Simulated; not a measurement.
An input (PBE (PAW; 420 eV plane waves; spin-orbit coupling left out)):

Input:
```yaml
crystal:
  lattice:
    - [0.0070046498, 2.415396488, 2.415396488]
    - [2.415396488, 0.0070046498, 2.415396488]
    - [2.4224011378, 2.4224011378, 0]
  atoms:
    - { symbol: Ca, position: [0, 0, 0] }
    - { symbol: O, position: [0.5, 0.5, 0.5] }
basis: { ecutwfc: 420, ecutrho_ratio: 4, xc_grid: 2, fft_grid_basis: typed }
kpoints: { mp_grid: { grid: [12, 12, 12] } }
hamiltonian:
  xc: pbe
  dispersion: none
  pseudopotentials: { kind: paw }
scf: { occupations: { method: fermi_dirac, width: 0.05 }, convergence: { dr2_threshold: 0.0000000002 } }
relax: { f_tol: 0.005, max_steps: 50 }
output: { forces: true, stress: true }
checkpoint: { write: state.ck, write_every: 1000 }
```

### Question
Which symmetry and how many k-points will the program report, and about how many plane waves at Γ?

### Answer
Space group Immm (ITA 71) with 8 operations, k-points 280 of 1728, and 537 plane waves at Γ.

The cells carry an imposed strain or load. Stability against distortions was not tested. The cell was made from CaO in the rock salt structure (space group Fm-3m, No. 225) by this change: tensor shear ε_xy = +0.29 %.
